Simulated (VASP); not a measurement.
ZnS: band gap against strain

ZnS (wurtzite, P6_3mc, 20.162 Å³/atom and stress up to 0.26 GPa in the relaxed cell, c along z) under a strain ε along c (axis z), the other axes held. PBE in VASP (plane waves, PAW), 480 eV, 12×12×6 Γ-centred mesh, Gaussian smearing 0.05 eV; ions are relaxed, or left where forces stay under 0.02 eV/Å, within the symmetry of each cell. Gaps are the smallest on the run's k-mesh, which can miss an edge that lies off it, without spin-orbit coupling; in all rows the valence edge lies at Γ and the conduction edge at Γ.

Here s stands for strain and Eg for gap.

| strain (%) | gap (eV) |
|---|---|
| 0.00 | 2.090 |
| 0.50 | 2.053 |
| 1.00 | 2.017 |
| 1.50 | 1.981 |
| 3.00 | ? |

Question: Fit Eg against s with a straight line, and predict the withheld value at s = 3.00.

Answer: Means: s 0.75000, Eg 2.0353. About the means, the sum of products is -0.090750 and the sum of squares of s is 1.2500; the slope is their ratio. Least squares gives Eg = 2.0897 - 0.07260·s. Residuals (row less fit): 0.0003, -0.0004, -0.0001, 0.0002; standard error 0.0004 (degrees of freedom: 2). Over these rows the gap moves by -7.26 ± 0.03 eV per unit strain. At the withheld row, Eg = 2.0897 - 0.07260 × 3.0 = 1.8719 eV. The calculation gives 1.870 eV, 0.0019 eV below the prediction (0.9 % of the range of Eg in the table). The row lies outside the fitted rows, so this is an extrapolation. The scatter of the fitted rows lies at the last printed digit.

ZnS is here the high-temperature form. Rows are the converged runs of the series near zero and its far end, less any whose ions stayed unrelaxed beside relaxed ones; series whose fitted rows scatter by over a few per cent of the range, as at a crossing or softening among them, aren't shown in this form. Most that stay on the fit to the last digits aren't either.
